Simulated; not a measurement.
```xyz
12
Lattice="3.7406 0.0000 0.0000 -1.8703 3.2395 0.0000 0.0000 0.0000 36.6502" Properties=species:S:1:pos:R:3 pbc="T T T"
Na     0.0000     0.0000     0.0000
Na     0.0000     2.1596     3.0542
Na     0.0000     0.0000     6.1084
Na     0.0000     2.1596     9.1625
Na     0.0000     0.0000    12.2167
Na     0.0000     2.1596    15.2709
Na     0.0000     0.0000    18.3251
Na     0.0000     4.3193    21.3793
Na     0.0000     0.0000    24.4335
Na     0.0000     4.3193    27.4876
Na     0.0000     0.0000    30.5418
Na     0.0000     4.3193    33.5960
```

Method: PBE (plane waves to 420 eV, PAW). Spin–orbit coupling is left out. Its k-point mesh 27×27×4, Fermi–Dirac width 0.1 eV.

Q: This stack holds a planar fault. Which, and at what energy?

A: 2 × I1 fault in 2H of Na (in a parent form that need not be the stable one), layers chhhhhchhhhh; about 0 mJ/m² each.
